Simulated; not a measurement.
# Input and output of a self-consistent single point for ZnS (R3m, 2 atoms in the cell) (unnamed code)

Method of the run: PBE (plane waves, PAW; the unnamed code).

This input was run:

Unnamed-code input:
```yaml
crystal:
  lattice:
    - [0.000000, 2.718525, 2.718525]
    - [2.718525, 0.000000, 2.718525]
    - [2.718525, 2.718525, 0.000000]
  atoms:
    - { symbol: Zn, position: [0.005309, 0.005309, 0.005309] }
    - { symbol: S, position: [0.250000, 0.250000, 0.250000] }
basis:
  ecutwfc: 420.0 eV
kpoints:
  mp_grid: { grid: [8, 8, 8] }
hamiltonian:
  xc: pbe
  pseudopotentials: { kind: paw }
scf:
  occupations: { method: fermi_dirac, width: 0.02 eV }
output:
  forces: true
  eigenvalues: true
  stress: true
```

Log, with long lists cut:

```
WARN dft: RAYON_NUM_THREADS=1 ignored (pool sized by the plan → 1); use --threads N
Pseudopotentials: kind: paw
Pseudopotential: Zn, paw, valence charge 12
Pseudopotential: S, paw, valence charge 6
Crystal: 2 atoms, lattice volume = 40.182 Å³
Basis set: ecut = 420 eV, 749 PW (Γ), exchange–correlation on 54×54×54 points (8 copies of the dense FFT grid, shifted against one another)
Bands: 13, of which v1, the nominal top of the filled ones, is band 9 counted from 1 (8 counted from 0)
Symmetry: 6 space group operations
Space group: R3m (ITA 160), of the structure as read, at distance tolerance 3.4e-5 Å
k-points: 65 of 512 (time reversal used)
Initial density: superposition of atomic densities (neutral atoms: chi_scale 0, normalization atom), corrected by the library's trained network
Initial wavefunctions: pseudopotential atomic-orbital guess
Eigensolver: davidson
Functional: x = pbe(κ = 0.804, μ = 0.2195149727645171), c = pbe(β = 0.06672455060314922)
SCF iter   1: F=—  HF=-4222.726380 eV  |F-HF|=—  |Δ(HF+E_count)|=         —  Δρ=6.00e-4  dr2=1.93e-4  ethr=1.77e-3  ⟨swp⟩=5.8  Hψ=5081  notcnv=0
all-band conjugate gradients solve this SCF's bands
preconditioner: auto → none
SCF iter   2: F=—  HF=-4222.726669 eV  |F-HF|=—  |Δ(HF+E_count)|=   2.90e-4  Δρ=5.05e-4  dr2=4.70e-5  ethr=1.07e-6  ⟨swp⟩=2.5  Hψ=2182  notcnv=0
SCF iter   3: F=—  HF=-4222.726696 eV  |F-HF|=—  |Δ(HF+E_count)|=   2.70e-5  Δρ=1.67e-4  dr2=7.58e-6  ethr=2.61e-7  ⟨swp⟩=2.0  Hψ=1365  notcnv=0
SCF iter   4: F=—  HF=-4222.726702 eV  |F-HF|=—  |Δ(HF+E_count)|=   6.07e-6  Δρ=7.26e-5  dr2=9.88e-7  ethr=4.21e-8  ⟨swp⟩=2.0  Hψ=1365  notcnv=0
SCF iter   5: F=—  HF=-4222.726706 eV  |F-HF|=—  |Δ(HF+E_count)|=   3.47e-6  Δρ=3.23e-5  dr2=2.92e-7  ethr=5.49e-9  ⟨swp⟩=2.0  Hψ=1430  notcnv=0
SCF iter   6: F=-4222.726706 eV  HF=-4222.726706 eV  |F-HF|=8.60e-9  |Δ(HF+E_count)|=   4.81e-7  Δρ=3.56e-6  dr2=2.30e-9  ethr=5.56e-10  ⟨swp⟩=5.2  Hψ=4060  notcnv=0
SCF 1 converged in 6 iterations: F = -4222.726706 eV  dr2 = 2.30e-9
SCF converged after 6 iterations
Free energy (F): -4222.726706 eV
Harris-Foulkes:  -4222.726706 eV  (|F-HF|=8.60e-9)
Internal energy: -4222.726706 eV  (E = F + TS)
E sigma→0 (E₀):  -4222.726706 eV
Fermi energy:    6.587294 eV
--- Per-component energies (eV) ---
  E_band       = 1.907041
  E_kinetic    = 237.909858
  E_local      = -2053.059576  (includes V_loc(G=0)·N_el)
  E_nonlocal   = 642.862018
  E_hartree    = 858.043582
  E_xc         = -234.172494
  E_vxc        = -139.246061  (∫ρ·V_xc dr)
  E_paw        = -2428.693254  (= ΣΔE_a)
  E_vpaw       = -402.646336  (= ΣTr[D̂ρ^β])
  E_aug_tail   = -0.000354  (compensation charges beyond the density's cutoff)
  E_ewald      = -1245.616486
  E_smearing   = -0.000000  (= −TS)
  E_closure    = -0.000000  (closes the sum)
  Σ components = -4222.726706   (vs F -4222.726706, Δ=0.00e0)
--- Forces (eV/Å), atoms counted from 1 ---
  atom   1  Zn    -0.17546304    -0.17546304    -0.17546304
  atom   2  S      0.17546557     0.17546557     0.17546557
  max |Σ_I F_I| component: 2.53e-6 eV/Å
--- Stress (GPa, compression-positive) ---
        0.339320       0.649176       0.649176
        0.649176       0.339320       0.649176
        0.649176       0.649176       0.339320
  P = ⅓ Tr σ = 0.3393 GPa (3.393 kbar)
  The stress holds the Pulay correction. Without it, at fixed plane waves, as pw.x and ABINIT print it: P = 0.2743 GPa
--- Band table (eV; the first three rows and the last of 65) ---
  k-point 0: bands = ["-7.4679", "-0.7585", "-0.6979", "-0.6979", "-0.2393", "-0.2393", "5.4941", "5.5772", "5.5772", "7.5833", "11.9192", "11.9192", "11.9748"]
  k-point 1: bands = ["-7.3555", "-0.7410", "-0.6910", "-0.6808", "-0.2409", "-0.2401", "4.4661", "5.3582", "5.4448", "8.4018", "11.8150", "12.1386", "12.2332"]
  k-point 2: bands = ["-7.0626", "-0.6952", "-0.6445", "-0.6372", "-0.2385", "-0.2349", "2.7841", "5.0385", "5.1557", "8.9518", "12.4075", "12.4347", "12.6389"]
  k-point 64: bands = ["-6.5537", "-0.5704", "-0.5704", "-0.2136", "-0.2136", "-0.0560", "0.2573", "4.6876", "4.6876", "8.9000", "12.5232", "12.5232", "14.3927"]
```

The run converged in 6 iterations.

The starting cell has typed, rounded lattice constants, without a prior relaxation at this level. Its lattice was rescaled by up to half a per cent. One atom was moved a little off its site on purpose. The unnamed code's pressure includes its estimate of the finite-basis (Pulay) stress.
